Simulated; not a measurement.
**ZrSe2: response to strain**

Consider ZrSe2 in the CdI2 type structure (space group P-3m1, No. 164; layered, stacked along the Cartesian z axis).

```yaml
crystal:
  lattice:
    - [3.73508, 0.00000, 0.00000]
    - [-1.86754, 3.23467, 0.00000]
    - [0.00000, 0.00000, 6.03154]
  atoms:
    - { symbol: Zr, position: [0.00000, 0.00000, 0.00000] }
    - { symbol: Se, position: [0.33333, 0.66667, 0.26507] }
    - { symbol: Se, position: [0.66667, 0.33333, 0.73493] }
```

Cartesian axes are those of the cell as printed.

Strains are applied to the cell and any free atomic positions relax.

Computed with PBE-D3(BJ), no SOC.

Notes on the quantities. energy relative to the base: free energy F; pressure: mean of the normal stresses, compression positive.

| case | energy relative to the base | band gap | pressure | volume per atom |
|---|---|---|---|---|
| base | 0 meV/atom | zero | 0.0 GPa | 24.29 Å³ |
| uniaxial strain ε_xx = −2.50 % | +5.4 meV/atom | zero | 1.2 GPa | 23.68 Å³ |
| uniaxial strain ε_xx = −2.00 % | ? | zero | ? | 23.80 Å³ |
| uniaxial strain ε_xx = −1.50 % | +1.9 meV/atom | zero | 0.7 GPa | 23.93 Å³ |
| uniaxial strain ε_xx = −1.00 % | +0.9 meV/atom | zero | 0.5 GPa | 24.05 Å³ |
| uniaxial strain ε_xx = −0.50 % | +0.2 meV/atom | zero | 0.2 GPa | 24.17 Å³ |
| uniaxial strain ε_xx = +0.50 % | +0.2 meV/atom | zero | -0.2 GPa | 24.41 Å³ |
| uniaxial strain ε_xx = +1.00 % | +0.8 meV/atom | zero | -0.5 GPa | 24.53 Å³ |
| uniaxial strain ε_xx = +2.00 % | +3.2 meV/atom | 0.07 eV | -0.9 GPa | 24.78 Å³ |
| uniaxial strain ε_xx = +3.00 % | +7.2 meV/atom | 0.09 eV | -1.3 GPa | 25.02 Å³ |

Question: Fill in the withheld entries from the trend.

Answer: 
- uniaxial strain ε_xx = −2.00 %, energy relative to the base: +3.5 meV/atom
- uniaxial strain ε_xx = −2.00 %, pressure: 1.0 GPa

Whether these cells are dynamically stable was not tested. All final runs are without spin polarisation. Gaps under 0.05 eV, about the width of the smearing, are given as zero. The zero or small gap of ZrSe2 can change with the level of theory.
